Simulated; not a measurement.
Given:

```yaml
crystal:
  lattice:
    - [-0.02772, 3.05858, 3.05858]
    - [3.05858, -0.02772, 3.05858]
    - [3.05858, 3.05858, -0.02772]
  atoms:
    - { symbol: Al, position: [0.00073, 0.00073, 0.00073] }
    - { symbol: Sb, position: [0.74927, 0.74927, 0.74927] }
```

These are PBEsol with spin-orbit coupling, rigid bands (plane waves, PAW) values and carry that method's errors. Condition of this run: uniaxial stress along [111] of 1 GPa (compression positive) (the target of the relaxation). Geometry: cell and atoms relaxed with PBEsol, then loaded as said.

Problem. Predict the electron conductivity mass at 300 K and light doping from the diagonal element along a Cartesian axis (n e² τ/σ_xx). Is it the same along [111]?

Solution. 0.36 mₑ, alike for x, y and z. It isn't the same along [111]: the stress makes the electrons heavier along [111] than across it.

Problem. Predict the hole conductivity mass in the same way (n e² τ/σ_xx). Is it the same along [111]?

Solution. 0.32 mₑ, alike for x, y and z. Here too [111] differs, but the other way: the holes are lighter along [111] than across it.

Problem. And the band gap?

Solution. 0.86 eV at this level; semilocal functionals usually fall short of the measured gap.

Rigid bands, one relaxation time for all states, no polarons.
